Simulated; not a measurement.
Take HgS in the zinc blende structure (space group F-43m, No. 216; a = 5.992 Å) as the base. Axes: x, y, z lie along the cube axes.

Computed with DFT with PBE, PAW potentials and a 420 eV plane-wave cutoff, no SOC.

For the base:

Shortest interatomic distance: 259.4 pm
Pressure: 0.0 GPa

Now apply this change: tensile biaxial strain of 3.00 % in the plane normal to [001], as in epitaxy on a mismatched substrate; the out-of-plane cell vector and the atoms relax.

### Question
What happens to the energy relative to the base?

### Answer
The energy increases by 5.9 meV/atom.

### Question
Predict the new shortest interatomic distance.

### Answer
The shortest interatomic distance goes up by 1.5 pm (259.4 pm → 260.9 pm).

### Question
What does the calculation give for the pressure after the change?

### Answer
The pressure (mean of the normal stresses, compression positive) goes from zero to -0.8 GPa.

Stability against distortions was not tested. All final runs are without spin polarisation. Gaps under 0.05 eV, about the width of the smearing, are given as zero.
